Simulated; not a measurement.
Start of a relaxation of anatase TiO2 (0 0 1) on zinc-blende GaP (0 0 1) (film strained to the substrate, started from cuts of the bulks and a machine-learned relaxation; slabs Ga5P6 and Ti7O16, which can lie off the formulas), prepared with a machine-learned potential:

```
CELL_PARAMETERS angstrom
      3.89423     0.00000    -0.01923
      0.00000     3.89423    -0.01342
     -0.50122    -0.77172    34.52940
ATOMIC_POSITIONS crystal
  Ga 0.00235 0.02532 0.13782
  Ga 0.48603 0.50017 0.05777
  Ga 0.02850 0.05870 0.29642
  Ga 0.51530 0.54248 0.21708
  Ga 0.55102 0.57466 0.37619
  P  0.99419 0.51590 0.09807
  P  0.26423 0.92140 0.98523
  P  0.02216 0.54994 0.25730
  P  0.50929 0.03353 0.17691
  P  0.10665 0.74184 0.45109
  P  0.53566 0.06638 0.33606
  Ti 0.54541 0.92339 0.51493
  Ti 0.06411 0.94885 0.71810
  O  0.48379 0.90461 0.45420
  O  0.53608 0.38871 0.52350
  O  0.02361 0.83634 0.49717
  O  0.53835 0.90567 0.57057
  Ti 0.05419 0.43838 0.65030
  Ti 0.53957 0.41136 0.58261
  O  0.04377 0.41350 0.59273
  O  0.05548 0.93498 0.66099
  O  0.55158 0.43006 0.63890
  O  0.06296 0.44646 0.70715
  Ti 0.57146 0.96555 0.78597
  O  0.56660 0.95164 0.72909
  O  0.57952 0.46769 0.79738
  O  0.07546 0.96238 0.77524
  O  0.59511 0.97811 0.84350
  Ti 0.08309 0.47768 0.92129
  Ti 0.59681 0.48479 0.85369
  O  0.10223 0.48520 0.86581
  O  0.16661 0.00135 0.93929
  O  0.61742 0.48859 0.91285
  O  0.10703 0.54229 0.98226
```

All values below come from PBE (plane waves to 420 eV, PAW). Spin–orbit coupling is left out; the runs are not spin-polarised. Its k-point mesh 6×6×1, Fermi–Dirac width 0.05 eV.

Held fixed: cell quantities a, b, gamma; free forces relaxed under 0.04 eV/Å.

Question: What does it relax into, and how much energy is released?

Answer: The energy falls by 3.303 eV, and the end has space group P1.

```
CELL_PARAMETERS angstrom
      3.89282    -0.00180     0.10646
     -0.00155     3.89224     0.12499
      0.60335     0.44887    32.42174
ATOMIC_POSITIONS crystal
  Ga 0.58673 0.51142 0.13282
  Ga 0.14277 0.89873 0.04984
  Ga 0.51616 0.43909 0.30295
  Ga 0.05660 0.97044 0.21787
  Ga 0.13025 0.88254 0.38586
  P  0.61807 0.02684 0.08962
  P  0.89906 0.58272 0.99719
  P  0.54035 0.95525 0.26045
  P  0.07085 0.48686 0.17531
  P  0.44685 0.12406 0.43862
  P  0.00095 0.40740 0.34616
  Ti 0.85521 0.84471 0.50227
  Ti 0.24357 0.78123 0.71786
  O  0.82693 0.94741 0.43791
  O  0.84151 0.36833 0.51034
  O  0.34441 0.90524 0.48361
  O  0.81032 0.84362 0.56038
  Ti 0.27843 0.30811 0.64609
  Ti 0.80011 0.34197 0.57447
  O  0.30234 0.33395 0.58375
  O  0.27262 0.80464 0.65664
  O  0.78208 0.31356 0.63363
  O  0.24948 0.28536 0.70631
  Ti 0.71835 0.75060 0.78962
  O  0.74026 0.77633 0.72940
  O  0.71136 0.24683 0.80209
  O  0.22041 0.75625 0.77907
  O  0.68829 0.72676 0.85196
  Ti 0.17712 0.17433 0.93345
  Ti 0.68019 0.22920 0.86125
  O  0.17851 0.21903 0.87533
  O  0.11709 0.68496 0.95215
  O  0.65367 0.18794 0.92538
  O  0.07473 0.20220 0.99782
```
